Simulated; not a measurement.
Generalised stacking-fault line: W (bcc), {110} plane, cut in the gap of 2.25 Å, slip along 1/2<111>

Calculation: PBE (plane waves to 420 eV, PAW).

One fault in a tilted periodic cell of 8 layers (18.010 Å high, held); atoms relax along the normal alone, which with the held height raises the peaks somewhat. Slip vector 2.757 Å long. k-points: Γ-centred 13×9×3 mesh; occupations: Fermi-Dirac, 0.10 eV; spin polarisation not allowed. No spin-orbit coupling.

```
fraction of slip | γ (mJ/m²)
    0.000 |  0
    0.083 | ### 185
    0.167 | ########## 623
    0.250 | ################## 1099
    0.333 | ######################### 1475
    0.417 | ############################# 1718
    0.500 | ############################## 1802
    0.583 | ############################# 1720
    0.667 | ######################### 1477
    0.750 | ################## 1101
    0.833 | ########## 629
    0.917 | ### 194
```

```json
{
  "highest_fault_energy_on_the_line": "1800 mJ/m² at 0.50 of the slip",
  "inner minima (faults that can rest on this line)": "none on the points computed",
  "steepest rise (ideal shear stress of rigid slip, from neighbouring points)": "21 GPa",
  "pressure_of_the_held_cell_at_the_peak": "2.25 GPa"
}
```
